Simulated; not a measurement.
# MgB2, response to strain

Take MgB2 (space group P6/mmm, No. 191; relaxed with 0.1 eV smearing) as the base.

```yaml
crystal:
  lattice:
    - [3.07530, 0.00000, 0.00000]
    - [-1.53765, 2.66329, 0.00000]
    - [0.00000, 0.00000, 3.52482]
  atoms:
    - { symbol: Mg, position: [0.00000, 0.00000, 0.00000] }
    - { symbol: B, position: [0.66667, 0.33333, 0.50000] }
    - { symbol: B, position: [0.33333, 0.66667, 0.50000] }
```

Cartesian axes are those of the cell as printed.

Strains are applied to the cell and any free atomic positions relax.

Method: PBE/PAW, no spin-orbit coupling.

Candidates:
(a) uniaxial strain ε_xx = +1.50 %
(b) uniaxial strain ε_xx = +3.00 %
(c) uniaxial strain ε_xx = +2.00 %
(d) uniaxial strain ε_xx = −3.00 %
(e) uniaxial strain ε_xx = +2.50 %

Notes on the quantities. energy relative to the base: free energy F.

Question: Order them by energy relative to the base, lowest first.

Answer: (a) uniaxial strain ε_xx = +1.50 % (+2.8 meV/atom), (c) uniaxial strain ε_xx = +2.00 % (+5.0 meV/atom), (e) uniaxial strain ε_xx = +2.50 % (+7.8 meV/atom), (b) uniaxial strain ε_xx = +3.00 % (+11 meV/atom), (d) uniaxial strain ε_xx = −3.00 % (+12 meV/atom)

Stability against distortions was not tested. All final runs are without spin polarisation.
